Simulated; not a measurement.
Start of a relaxation of (Sb,As) alloy cell AsSb7 (arsenic (A7) type start):

```xyz
32
Lattice="8.5584 4.9412 3.8142 -8.5584 4.9412 3.8142 0.0000 -9.8824 3.8142" Properties=species:S:1:pos:R:3 pbc="T T T"
Sb    -2.1396    -6.1765     6.4907
Sb    -4.2792    -2.4706     6.4907
As    -6.4188     1.2353     6.4907
Sb     2.1396    -6.1765     6.4907
Sb     0.0000     0.0000     2.6765
Sb     0.0000    -2.4706     6.4907
Sb    -2.1396     1.2353     6.4907
Sb    -2.1396    -1.2353    10.3049
As    -4.2792     4.9412     6.4907
As     4.2792    -2.4706     6.4907
Sb     2.1396     1.2353     6.4907
Sb     2.1396    -1.2353    10.3049
Sb     0.0000     4.9412     6.4907
Sb     0.0000     2.4706    10.3049
Sb     6.4188     1.2353     6.4907
Sb     4.2792     4.9412     6.4907
Sb     6.4188    -1.2353     4.9519
Sb     4.2792     2.4706     4.9519
Sb     2.1396     6.1765     4.9519
Sb    -6.4188    -1.2353     4.9519
Sb     0.0000     0.0000     8.7661
Sb     0.0000    -2.4706     1.1377
Sb    -2.1396     1.2353     1.1377
Sb    -2.1396    -1.2353     4.9519
Sb    -4.2792    -4.9412     4.9519
Sb    -4.2792     2.4706     4.9519
Sb     2.1396     1.2353     1.1377
Sb     2.1396    -1.2353     4.9519
Sb     0.0000    -4.9412     4.9519
Sb     0.0000     2.4706     4.9519
Sb    -2.1396     6.1765     4.9519
As     4.2792    -4.9412     4.9519
```

All values below come from PBE+D3(BJ) (plane waves to 420 eV, PAW). Spin–orbit coupling is left out. Its k-point mesh 4×4×4, Fermi–Dirac width 0.05 eV.

Held fixed: nothing of the cell; free forces relaxed under 0.03 eV/Å.

Problem. What does it relax into, and how much energy is released?

Solution. The energy falls by 1.092 eV, and the end has space group P1.

```xyz
32
Lattice="8.5157 4.9178 3.6701 -8.5040 4.9149 3.6476 0.0033 -9.8349 3.6617" Properties=species:S:1:pos:R:3 pbc="T T T"
Sb    -2.0890    -6.1348     6.2595
Sb    -4.2621    -2.4160     6.2544
As    -6.3772     1.2490     6.1645
Sb     2.2489    -6.0848     6.2383
Sb     0.0364    -0.0019     2.6102
Sb     0.0384    -2.4567     6.2591
Sb    -2.1728     1.2267     6.2703
Sb    -2.2298    -1.1679     9.8773
As    -4.2619     4.9089     6.1763
As     4.2607    -2.5823     6.1694
Sb     2.1463     1.1761     6.2639
Sb     2.1164    -1.2125     9.9268
Sb    -0.0294     4.9252     6.2572
Sb    -0.0044     2.4785     9.9118
Sb     6.3985     1.1972     6.2903
Sb     4.2712     4.9071     6.2634
Sb     6.2673    -1.2985     4.7633
Sb     4.2750     2.4163     4.7150
Sb     2.1357     6.1543     4.7090
Sb    -6.3874    -1.1164     4.7308
Sb    -0.0226     0.0038     8.3591
Sb     0.0853    -2.5159     1.1053
Sb    -2.1067     1.2305     1.0420
Sb    -2.1068    -1.2305     4.6950
Sb    -4.2450    -4.9081     4.7136
Sb    -4.3386     2.5085     4.7799
Sb     2.2327     1.2080     1.1040
Sb     2.2624    -1.3324     4.7308
Sb     0.0677    -4.9156     4.6960
Sb    -0.0012     2.4366     4.7258
Sb    -2.2354     6.1147     4.7478
As     4.2680    -4.8025     4.8589
```
